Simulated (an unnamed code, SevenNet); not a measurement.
For Cs2O (R-3m, No. 166), the machine-learned potential SevenNet-l3i5 (trained on PBE and PBE+U data) gives:

equilibrium lattice constant a: 4.272 Å
c axis length: 20.618 Å

Task: What does PBE-D3(BJ) (plane waves, PAW; the unnamed code) give for the same quantities?

Result: 
- lattice constant a: 4.184 Å (drops by 2.1 %)
- lattice parameter c: 20.068 Å (shrinks by 2.7 %)

Changes are worked out from the printed values.

Unless a cell is named, each level is at its own relaxed cell (SevenNet-l3i5 36.21, PBE-D3(BJ) 33.80 Å³/atom).

The unnamed code's density-functional and Hartree–Fock values are scalar-relativistic unless marked +SOC, with PAW data made under PBE.
